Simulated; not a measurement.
CsH: element substitutions

The parent structure is CsH in the CsCl type structure (space group Pm-3m, No. 221; a = 3.855 Å).

Each row replaces one element on all its sites; cell and atoms are relaxed.

Computed with an electronic-structure code, PBE, PAW, cutoff 420 eV, scalar-relativistic without spin-orbit coupling.

For the base:

Volume per atom: 28.64 Å³

Task: The aim is a volume per atom between 16.77 Å³ and 17.71 Å³. Which of these changes reaches it?
(A) Cs → La
(B) H → Rb
(C) H → K

Result: A, Cs → La. It gives 17.36 Å³; H → Rb gives 102.90 Å³; H → K gives 93.73 Å³. Changes not listed may reach it too

Swap products start from the parent's structure and symmetry; they can be hypothetical, and stability was not tested. The base is a generated model structure; CsH need not exist in this form.
